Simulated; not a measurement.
Consider this model of amorphous Ta34O93 on silicon (001). Atoms 1 to 81 are the crystal's; the lateral cell is the crystal's, and c was relaxed.

```xyz
208
Lattice="11.6036 0.0000 0.0000 0.0000 11.6036 0.0000 0.0000 0.0000 27.0612" Properties=species:S:1:pos:R:3 pbc="T T T"
Si     1.9881     0.9552     0.5765
Si     1.8252     3.3742     0.4984
Si     2.0576     8.0388     0.5297
Si     5.9664     0.9560     0.3476
Si     5.4964     4.4708     0.2222
Si     5.9127     7.6485     0.4739
Si     9.6599    11.1439     0.4830
Si     9.6275     5.1117    27.0168
Si    10.4298     8.0079    26.9703
Si     0.0376     0.1834     1.6978
Si     0.1222     4.0978     1.9754
Si     0.1484     7.9473     1.8540
Si     4.0161     0.3280     1.6494
Si     3.7066     4.1108     1.7063
Si     4.0056     8.0901     1.7884
Si     7.6895     0.0288     1.7152
Si     7.4402     3.9898     1.4563
Si     7.6955     7.8726     1.9399
Si    11.5991     2.0689     3.1628
Si     0.1696     6.0514     3.2474
Si     0.0588     9.9057     3.1264
Si     3.9684     2.1970     3.0856
Si     3.8705     6.0822     3.0695
Si     3.8819    10.0207     3.0917
Si     7.8043     2.0811     2.9229
Si     7.7644     5.8513     3.0418
Si     7.6788     9.8141     3.1911
Si     2.0137     2.1291     4.4339
Si     2.0575     6.1092     4.5731
Si     1.9728     9.9137     4.5028
Si     5.8937     2.1446     4.4208
Si     5.8234     5.9853     4.4114
Si     5.7488     9.8989     4.5193
Si     9.6448     2.1260     4.4281
Si     9.7122     6.0003     4.4144
Si     9.6897     9.8844     4.4284
Si     1.9782     0.2375     5.8607
Si     1.9712     4.0837     5.7652
Si     1.9688     8.0176     5.9213
Si     5.8126     0.2213     5.8429
Si     5.8164     4.0711     5.7991
Si     5.7860     7.9264     5.7960
Si     9.6610     0.1943     5.7947
Si     9.7148     4.0689     5.7356
Si     9.7217     7.9563     5.7663
Si    11.5949     0.2616     7.1510
Si     0.0269     4.0901     7.0826
Si    11.5961     7.9869     7.2307
Si     3.9048     0.1810     7.2471
Si     3.8539     4.0529     7.1564
Si     3.9037     7.9425     7.2426
Si     7.7457     0.1213     7.1705
Si     7.7988     4.0689     7.0760
Si     7.7696     7.9732     7.0748
Si    11.5816     2.2111     8.4831
Si    11.5893     5.9672     8.4857
Si     0.0115     9.9745     8.5623
Si     3.7977     2.1452     8.5314
Si     3.8487     5.9798     8.5429
Si     3.8564     9.8362     8.6499
Si     7.7373     2.1098     8.3865
Si     7.8556     6.0348     8.3679
Si     7.7559     9.7962     8.5833
Si     1.8491     2.0722     9.8820
Si     1.8609     6.0288     9.8962
Si     1.8930     9.9442    10.0285
Si     5.8096     2.2933     9.7185
Si     5.9334     5.9177     9.6565
Si     5.8006     9.7664     9.9766
Si     9.6219     2.1944     9.8151
Si     9.6878     6.0232     9.8884
Si     9.7240     9.8217     9.9798
Si     1.3591     0.2754    11.3759
Si     1.9437     4.0380    11.1610
Si     1.2072     7.9534    11.1597
Si     6.0571     0.3117    10.8870
Si     6.4767     4.0935    11.1223
Si     6.0847     7.6780    11.1659
Si     9.3502     0.2700    11.1629
Si     8.9326     4.0835    11.0801
Si    10.3576     7.8590    11.2412
Ta     3.4747     2.4429    16.3180
Ta     0.1817     7.1683    23.5907
Ta     8.5549     5.9522    22.5343
Ta     4.7813     5.2595    17.8736
Ta     3.5061     3.6271    21.4748
Ta     7.3318     0.2063    13.6483
Ta    11.4256     1.0012    19.4092
Ta     8.7732     6.1972    18.7286
Ta     1.7713     6.8762    18.1259
Ta     9.5808     2.0182    21.3517
Ta    11.1112    11.3489    13.9948
Ta    11.0648     3.3777    13.6951
Ta    11.4976     4.8016    20.7144
Ta     8.0235     9.7272    21.9759
Ta     8.6967     8.5115    13.2887
Ta     6.3565     3.1529    15.0729
Ta    11.0391     9.0721    19.7683
Ta     9.8844     0.0992    24.3847
Ta     2.3952     9.7307    22.0879
Ta     2.6315     9.2432    13.9760
Ta     1.9136     5.0256    15.4021
Ta     7.4170     0.6531    19.7260
Ta     4.5188    10.3210    16.1742
Ta     1.8165    10.4747    25.0230
Ta     9.2763     1.4913    16.4676
Ta     5.3913     9.1918    21.3841
Ta     7.1024     7.5439    16.5813
Ta     5.7376     3.7770    23.8176
Ta     0.8759     5.6188    25.6549
Ta     3.9569     0.2514    13.7430
Ta     4.7419     5.2481    12.8516
Ta     3.6171     0.4909    19.4156
Ta     5.8843     5.6761    20.2919
Ta     5.6179    10.0261    25.0288
O      1.7774     9.3065    26.5289
O      3.8141     8.5616    22.4725
O      7.9627     2.4204    20.3681
O      3.4710     0.5357    15.7783
O      0.9179     9.2628    21.0149
O     10.1815     9.6116    13.7725
O      1.5911     5.8706    23.8516
O      3.9739    10.8036    17.9593
O      1.9817     0.4396    26.0289
O     10.6479     0.1439    15.7338
O      6.5744     2.2729    23.5322
O      6.0845    11.5371    25.9524
O      2.1014     6.6069    26.7619
O      9.4907     0.3447    12.8609
O      7.7170     2.7299    16.3245
O      3.4690     4.2395    11.8870
O      7.6552     0.4400    11.4289
O      1.8278     7.9895    12.7514
O      1.0168     8.4952    18.5784
O      1.7103     4.1723    21.3583
O     10.2331     4.5742     1.3816
O      9.8547     4.3828    21.8474
O      7.3066     5.0758    23.5726
O      3.8584    10.0105    12.8030
O      4.6496     2.2731    14.5765
O      5.5600     0.9170    19.4329
O      3.8647     3.3021    23.3081
O      7.1772     2.1861    13.6874
O      6.0749     4.8311    14.2262
O      8.4935     6.0379    16.8911
O     10.0080     1.5696    23.2352
O      3.8602    10.4729    20.7787
O      9.4851     0.5216    26.1710
O      8.1860     0.5451    18.0508
O     10.8023    10.7712    19.0380
O      6.0593     9.1772    16.4114
O      5.2978     4.6443    21.9138
O      9.7806     9.5592    26.8951
O      7.5472     9.9760    13.0893
O      3.3896     8.8206    15.6914
O     10.0755     2.7589    15.2829
O      9.9443     6.5405    23.6488
O      3.5884     1.8963    20.8535
O     11.2821     2.6992    20.4739
O      0.0774     1.5737    13.6300
O      8.2125     0.2820    15.2731
O      8.1775     7.7618    14.9282
O      5.1485     3.4507    16.7463
O      1.9364     3.0345    15.3752
O      5.6309     6.3788    16.5184
O      6.8030    10.3752    20.4499
O      1.0170     5.5893    19.2059
O      0.0212     6.4183    21.6767
O      6.0550     8.5677    26.1171
O      5.4682     3.9271    25.7146
O     10.7191     4.7837    25.8634
O      1.6427     0.4037    19.7610
O      0.7964     3.8794    12.3246
O      5.4768     7.5190    20.5297
O      8.5822     0.1982    21.3362
O      2.9548     4.5923    17.0365
O     11.3705     7.6162    25.6372
O     10.1380     4.9897    19.2525
O      3.8111    10.0796    25.0348
O      7.9107     7.7929    22.4601
O      4.2672     4.4649    19.7288
O      3.6283     6.8686    18.3063
O      8.6980    10.4240    23.7564
O      9.3140     6.7517    26.9866
O      5.7041    11.2816    14.8058
O      0.1529     4.8743    14.6935
O      4.9539     7.0356    12.3142
O      2.5643     0.6875    12.5651
O      1.7754     3.8982    25.9808
O      5.6767     6.1150    27.0151
O      9.7048     9.2237    21.1075
O      6.1423     9.9075    23.1432
O     11.5235    10.8917    24.5878
O     10.0600     7.6405    18.9295
O      3.2967     5.4829    14.2400
O      7.9288     5.9132    20.6048
O      6.6959     5.0187    18.6341
O      5.5123     0.4627    12.4731
O      9.5849     3.8866    12.6383
O      2.3084    11.2157    23.2017
O      1.3881     8.8273    23.6324
O      7.4988     7.5996    12.0085
O      3.1675     1.8521    18.0610
O      8.2475     4.2536    27.0178
O      7.4821     7.8066    18.3881
O      1.3406     6.6448    16.2920
O     10.5605     1.7935    17.9233
O      1.1864    10.4134    14.2686
```

Level of theory: PBE, scalar-relativistic without spin-orbit coupling (plane waves to 420 eV, PAW).

The film was packed at random, melted and quenched on the CHGNet potential while the crystal's atoms were held, annealed with the faces free, and all was then relaxed with DFT. O atoms were pushed apart under 1.9 Å during the dynamics, to hinder bonds among them. The hot cell started wider than the set density and was brought back towards it in steps. It is the lowest in DFT energy of 8 quenches. It is a model cell: composition and starting density were chosen by hand. No dispersion term was used.

Bonds are counted up to Si-Si 2.60 Å, Si-Ta 2.78 Å, Si-O 1.92 Å, Ta-Ta 3.12 Å, Ta-O 2.54 Å, O-O 1.58 Å. Two cations that share two anions don't count as bonded, nor two that share one unless they lie closer than Si-Si 2.38 Å, Si-Ta 2.71 Å, Ta-Ta 3.04 Å.

Which bonds join crystal and film, and how many per nm² of interface (two interfaces a cell)?

Si-O: 31 (11.5 per nm²), Si-Ta: 2 (0.7 per nm²).

Give the coordination and bond lengths of the film's atoms.


The mean coordination of Ta by anions comes out as 5.12 (7 with 4, 17 with 5, 9 with 6, 1 with 7); 6 close contacts or bonds to cations besides. The mean coordination of O comes out as 2.20 (1 with 1, 72 with 2, 20 with 3), the mean Ta-O bond is 1.989 Å (spread 0.116 Å, 174 counted) and the mean Ta-Ta close contact is 2.902 Å (spread 0.036 Å, 2 counted). The bond angle at Ta is mean 104.9°, spread 26.6° and the bond angle at O comes out as mean 129.4°, spread 24.3°.

How many Si atoms have 0, 1, 2, 3 and 4 or more oxygen neighbours?

0: 63, 1: 8, 2: 8, 3: 1, 4: 1.
